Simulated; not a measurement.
Worked example: self-consistent single point of BaF2 (I4mm, 3 atoms in the cell) in the unnamed code

Method: PBE, PAW files (plane waves; the unnamed code).

This input was run:

Unnamed-code input:
```yaml
# BaF2
crystal:
  lattice:
    - [0.000000, 3.090700, 3.090700]
    - [3.090700, 0.000000, 3.090700]
    - [3.090700, 3.090700, 0.000000]
  atoms:
    - { symbol: Ba, position: [0.008089, 0.008089, -0.008089] }
    - { symbol: F, position: [0.250000, 0.250000, 0.250000] }
    - { symbol: F, position: [0.750000, 0.750000, 0.750000] }
basis:
  ecutwfc: 420.0
kpoints:
  mp_grid:
    grid: [7, 7, 7]
hamiltonian:
  xc: pbe
  pseudopotentials:
    paw: { folder: ./paw }
    kind: paw
scf:
  occupations:
    method: fermi_dirac
    width: 0.01
output:
  forces: true
  eigenvalues: true
  stress: true
```

Log, with long lists cut:

```
WARN dft: RAYON_NUM_THREADS=1 ignored (pool sized by the plan → 1); use --threads N
Pseudopotentials: kind: paw
Pseudopotential: Ba, paw, valence charge 10
Pseudopotential: F, paw, valence charge 7
Crystal: 3 atoms, lattice volume = 59.047 Å³
Basis set: ecut = 420 eV, 1139 PW (Γ), exchange–correlation on 60×60×60 points (8 copies of the dense FFT grid, shifted against one another)
Bands: 16, of which v1, the nominal top of the filled ones, is band 12 counted from 1 (11 counted from 0)
Symmetry: 8 space group operations
Space group: I4mm (ITA 107), of the structure as read, at distance tolerance 3.9e-5 Å
k-points: 40 of 343 (time reversal used)
Initial density: superposition of atomic densities (chi_scale 0.1, normalization cell, long waves kept (reshape's long-wave potential 0.00 eV rms))
Initial wavefunctions: pseudopotential atomic-orbital guess
Eigensolver: davidson
Functional: x = pbe(κ = 0.804, μ = 0.2195149727645171), c = pbe(β = 0.06672455060314922)
SCF iter   1: F=—  HF=-7575.394448 eV  |F-HF|=—  |Δ(HF+E_count)|=         —  Δρ=1.42e-1  dr2=1.07e1  ethr=3.10e-3  ⟨swp⟩=9.8  Hψ=4925  notcnv=0
all-band conjugate gradients solve this SCF's bands
preconditioner: auto → none
SCF iter   2: F=—  HF=-7572.588923 eV  |F-HF|=—  |Δ(HF+E_count)|=    2.81e0  Δρ=3.08e-2  dr2=3.48e-1  ethr=3.10e-3  ⟨swp⟩=4.7  Hψ=2207  notcnv=0
SCF iter   3: F=—  HF=-7572.540514 eV  |F-HF|=—  |Δ(HF+E_count)|=   4.84e-2  Δρ=8.03e-3  dr2=3.81e-2  ethr=1.45e-3  ⟨swp⟩=2.1  Hψ=1083  notcnv=0
SCF iter   4: F=—  HF=-7572.559830 eV  |F-HF|=—  |Δ(HF+E_count)|=   1.93e-2  Δρ=1.24e-3  dr2=9.35e-4  ethr=1.59e-4  ⟨swp⟩=3.5  Hψ=1252  notcnv=0
SCF iter   5: F=—  HF=-7572.560944 eV  |F-HF|=—  |Δ(HF+E_count)|=   1.11e-3  Δρ=1.50e-4  dr2=1.47e-5  ethr=3.90e-6  ⟨swp⟩=3.6  Hψ=1586  notcnv=0
SCF iter   6: F=—  HF=-7572.561019 eV  |F-HF|=—  |Δ(HF+E_count)|=   7.47e-5  Δρ=1.27e-5  dr2=1.14e-7  ethr=6.11e-8  ⟨swp⟩=2.0  Hψ=1075  notcnv=0
SCF iter   7: F=-7572.561019 eV  HF=-7572.561019 eV  |F-HF|=3.29e-9  |Δ(HF+E_count)|=   3.09e-8  Δρ=2.74e-6  dr2=4.93e-9  ethr=4.17e-10  ⟨swp⟩=6.5  Hψ=3532  notcnv=0
SCF 1 converged in 7 iterations: F = -7572.561019 eV  dr2 = 4.93e-9
SCF converged after 7 iterations
Free energy (F): -7572.561019 eV
Harris-Foulkes:  -7572.561019 eV  (|F-HF|=3.29e-9)
Internal energy: -7572.561019 eV  (E = F + TS)
E sigma→0 (E₀):  -7572.561019 eV
Fermi energy:    6.662142 eV
--- Per-component energies (eV) ---
  E_band       = -99.359990
  E_kinetic    = 556.835532
  E_local      = -1580.740249  (includes V_loc(G=0)·N_el)
  E_nonlocal   = 267.388913
  E_hartree    = 586.372316
  E_xc         = -354.298584
  E_vxc        = -328.240719  (∫ρ·V_xc dr)
  E_paw        = -5605.004871  (= ΣΔE_a)
  E_vpaw       = -187.351826  (= ΣTr[D̂ρ^β])
  E_aug_tail   = 0.001392  (compensation charges beyond the density's cutoff)
  E_ewald      = -1443.115468
  E_smearing   = -0.000000  (= −TS)
  E_closure    = -0.000000  (closes the sum)
  Σ components = -7572.561019   (vs F -7572.561019, Δ=0.00e0)
--- Forces (eV/Å), atoms counted from 1 ---
  atom   1  Ba    -0.00000000     0.00000000    -0.17484316
  atom   2  F     -0.00000000    -0.00000000     0.08740840
  atom   3  F      0.00000000     0.00000000     0.08740840
  max |Σ_I F_I| component: 2.64e-5 eV/Å
--- Stress (GPa, compression-positive) ---
        1.885408       0.000000       0.000000
        0.000000       1.885408       0.000000
        0.000000      -0.000000       1.853820
  P = ⅓ Tr σ = 1.8749 GPa (18.749 kbar)
  The stress holds the Pulay correction. Without it, at fixed plane waves, as pw.x and ABINIT print it: P = 1.6325 GPa
--- Band table (eV; the first three rows and the last of 40) ---
  k-point 0: bands = ["-19.7370", "-15.7277", "-15.6451", "-4.5573", "-4.5573", "-4.5531", "1.7167", "1.7202", "1.7202", "3.1132", "3.1164", "3.1164", "10.0885", "12.5258", "12.5358", "14.7480"]
  k-point 1: bands = ["-19.6962", "-15.7478", "-15.6958", "-4.6053", "-4.5901", "-4.5758", "1.7956", "1.8043", "1.9353", "2.9811", "3.0913", "3.0924", "10.5412", "12.5045", "12.5128", "14.4856"]
  k-point 2: bands = ["-19.6000", "-15.8461", "-15.7615", "-4.6810", "-4.6613", "-4.6459", "1.9771", "1.9826", "2.4057", "2.7377", "3.0519", "3.0529", "11.4822", "12.4920", "12.4965", "13.9008"]
  k-point 39: bands = ["-19.4242", "-16.0254", "-15.8679", "-4.9446", "-4.9415", "-4.4423", "1.7831", "2.7949", "2.8213", "2.8921", "2.9289", "3.0316", "10.6416", "12.4917", "13.6795", "14.6019"]
```

The run converged in 7 iterations.

The starting cell has typed, rounded lattice constants, without a prior relaxation at this level. Its lattice was rescaled by up to half a per cent. One atom was moved a little off its site on purpose. The unnamed code's pressure includes its estimate of the finite-basis (Pulay) stress.
